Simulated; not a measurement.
Consider CdS in the zinc blende structure (space group F-43m, No. 216; a = 5.927 Å). Axes: x, y, z lie along the cube axes.

Level of theory: PBE/PAW, no SOC.

One thing is altered: the cell is compressed by 1.50 % along z with no lateral relaxation, atoms relaxed at fixed cell.

Question: Predict the stress tensor and what it implies for the stiffness.

Answer: Stress of the strained cell less that of the base (GPa, compression positive):
```
   0.74    0.00    0.00
   0.00    0.74    0.00
   0.00    0.00    1.01
```

Then −Δσ_ii/ε with ε = -0.0150 gives secant stiffness values (nonlinear terms included at this strain): C33 ≈ 68 GPa, C13 ≈ 49 GPa and C23 ≈ 49 GPa.

Whether these cells are dynamically stable was not tested.
